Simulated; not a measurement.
Model: C(100) 2x1 dimer surface, 2 rows of 3 dimers, 6 layers, bottom layer H-capped and fixed, every top atom capped by H; cell 10.1 x 7.5 Å; about 4 Å thick over the host's atoms, 24 atoms held. Level of theory: PBE-D3(BJ) (plane waves to 420 eV, PAW). k mesh 1 x 2 x 1. The slab states were run without spin polarisation. Slab thickness, cell and mesh are as stated and are not converged limits. Energies are static: no zero-point or thermal part. Each state was relaxed from one prepared geometry.

End state of this step: BF3 exchanges a ligand with a surface C-H group and HF forms. Atoms near the product:

```
atom   x (Å)  y (Å)  z (Å)
-----  -----  -----  -----
H(14)  3.127  8.171  7.374
H(46)  3.127  5.665  7.375
H(63)  5.675  8.117  7.361
H(79)  5.348  5.352  9.615
C(80)  6.096  5.673  6.350
H(94)  8.164  5.665  7.368
H(95)  5.662  5.721  7.353
B(a0)  5.694  3.138  7.917
F(a1)  6.285  3.994  8.796
F(a2)  4.839  2.313  8.520
F(a3)  4.772  6.088  9.728
```

Question: What energy does it take to move HF into the gas, one a cell, with the surface relaxed behind it, and what are its closest contacts before it leaves?

Answer: 0.23 eV. Its closest contacts to the rest of the cell: H(79)...F(a1) 1.84 Å, H(79)...H(95) 2.31 Å, F(a3)...H(95) 2.56 Å.
